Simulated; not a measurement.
# FeAs2, pressure series

The parent structure is FeAs2 (space group Pnnm, No. 58; a = 5.244 Å, b = 5.906 Å, c = 2.841 Å; non-magnetic).

Cell and atoms are relaxed at each pressure.

Level of theory: plane-wave PAW DFT at the PBEsol level (unnamed code 420 eV), no SOC.

Notes on the quantities. enthalpy: H = E + PV relative to the base's energy.

```json
[
 {"variant": "base", "smallest direct gap": "0.52 eV", "density": "7.76 g/cm³", "band gap": "0.25 eV", "enthalpy": "–"},
 {"variant": "pressure −2 GPa", "smallest direct gap": "0.50 eV", "density": "7.66 g/cm³", "band gap": "0.24 eV", "enthalpy": "-0.18 eV/atom"},
 {"variant": "pressure −1 GPa", "smallest direct gap": "0.51 eV", "density": "7.71 g/cm³", "band gap": "0.24 eV", "enthalpy": "-0.09 eV/atom"},
 {"variant": "pressure 0.3 GPa", "smallest direct gap": "0.52 eV", "density": "7.78 g/cm³", "band gap": "0.25 eV", "enthalpy": "+0.03 eV/atom"},
 {"variant": "pressure 0.7 GPa", "smallest direct gap": "0.52 eV", "density": "7.80 g/cm³", "band gap": "0.25 eV", "enthalpy": "+0.06 eV/atom"},
 {"variant": "pressure 1.5 GPa", "smallest direct gap": "0.53 eV", "density": "7.84 g/cm³", "band gap": "0.25 eV", "enthalpy": "+0.14 eV/atom"},
 {"variant": "pressure 3 GPa", "smallest direct gap": "0.53 eV", "density": "7.91 g/cm³", "band gap": "0.25 eV", "enthalpy": "+0.27 eV/atom"},
 {"variant": "pressure 5 GPa", "smallest direct gap": "0.55 eV", "density": "8.00 g/cm³", "band gap": "0.26 eV", "enthalpy": "+0.45 eV/atom"},
 {"variant": "pressure 7.5 GPa", "smallest direct gap": "0.56 eV", "density": "8.11 g/cm³", "band gap": "0.26 eV", "enthalpy": "+0.67 eV/atom"},
 {"variant": "pressure 10 GPa", "smallest direct gap": "0.57 eV", "density": "8.21 g/cm³", "band gap": "0.26 eV", "enthalpy": "+0.89 eV/atom"}
]
```

Load acts through the strain it causes; cell and atoms are relaxed under it. No phonon test of stability was made. No other phases were tried under pressure. Starting moments died away, wholly or in part, for the base; another magnetic solution may exist. All final runs are without spin polarisation. The zero or small gap of FeAs2 can change with the level of theory.
